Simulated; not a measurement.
Start of a relaxation of TaSe2 on TaSe2 on TaSe2 on TaSe2 on TaSe2 (TaSe2 trigonal-prismatic (1H); facing Se atop Se, which symmetry holds and which is mostly a maximum against sliding):

```
CELL_PARAMETERS angstrom
      3.43743     0.00000     0.00000
     -1.71871     2.97690     0.00000
      0.00000     0.00000    47.20000
ATOMIC_POSITIONS crystal
  Se 0.66667 0.33333 0.19068
  Ta 0.33333 0.66667 0.22627
  Se 0.66667 0.33333 0.26186
  Se 0.66667 0.33333 0.32754
  Ta 0.00000 0.00000 0.36314
  Se 0.66667 0.33333 0.39873
  Se 0.66667 0.33333 0.46441
  Ta 0.33333 0.66667 0.50000
  Se 0.66667 0.33333 0.53559
  Se 0.66667 0.33333 0.60127
  Ta 0.00000 0.00000 0.63686
  Se 0.66667 0.33333 0.67246
  Se 0.66667 0.33333 0.73814
  Ta 0.33333 0.66667 0.77373
  Se 0.66667 0.33333 0.80932
```

These are PBE+D3(BJ) (plane waves to 420 eV, PAW) values and carry that method's errors. Spin–orbit coupling is left out; the runs are not spin-polarised. Its k-point mesh 12×12×1, Fermi–Dirac width 0.05 eV. A dipole correction is on.

Held fixed: the whole cell; free forces relaxed under 0.012 eV/Å.

Problem. What does it relax into, and how much energy is released?

Solution. The energy falls by 0.214 eV, and the end has space group P-6m2, which the start had and the run cannot lower; the largest move of an atom within the cell is 0.722 Å (Se3).

```
CELL_PARAMETERS angstrom
      3.43743     0.00000     0.00000
     -1.71871     2.97690     0.00000
      0.00000     0.00000    47.20000
ATOMIC_POSITIONS crystal
  Se 0.66667 0.33333 0.17540
  Ta 0.33333 0.66667 0.21114
  Se 0.66667 0.33333 0.24656
  Se 0.66667 0.33333 0.32009
  Ta 0.00000 0.00000 0.35565
  Se 0.66667 0.33333 0.39115
  Se 0.66667 0.33333 0.46447
  Ta 0.33333 0.66667 0.50000
  Se 0.66667 0.33333 0.53553
  Se 0.66667 0.33333 0.60885
  Ta 0.00000 0.00000 0.64435
  Se 0.66667 0.33333 0.67991
  Se 0.66667 0.33333 0.75343
  Ta 0.33333 0.66667 0.78885
  Se 0.66667 0.33333 0.82460
```
